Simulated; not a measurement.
The parent structure is AlP in the zinc blende structure (space group F-43m, No. 216; a = 5.508 Å).

Computed with an electronic-structure code, PBE, PAW, cutoff 420 eV, scalar-relativistic without spin-orbit coupling.

For the base:

The smallest direct gap comes out as 3.09 eV and the band gap is 1.63 eV. The electron mass is 0.81 mₑ along k, 0.25 mₑ across (at X).

Perturbation: every lattice vector is shortened by 4.11 %; the atoms relax in the strained cell.

### Question
Estimate the effect on the smallest direct gap.

### Answer
The smallest direct gap grows by 0.59 eV, from 3.09 eV to 3.68 eV.

### Question
What happens to the band gap?

### Answer
The band gap decreases by 0.267 eV (1.63 eV → 1.37 eV).

### Question
What does the calculation give for the electron mass after the change?

### Answer
The electron mass changes from 0.81 mₑ along k, 0.25 mₑ across (at X) to 0.72 mₑ along k, 0.23 mₑ across (at X).

Effective masses come from finite differences of ±0.01 Å⁻¹. Along k means along the line from Γ to the band edge. No phonon test of stability was made.
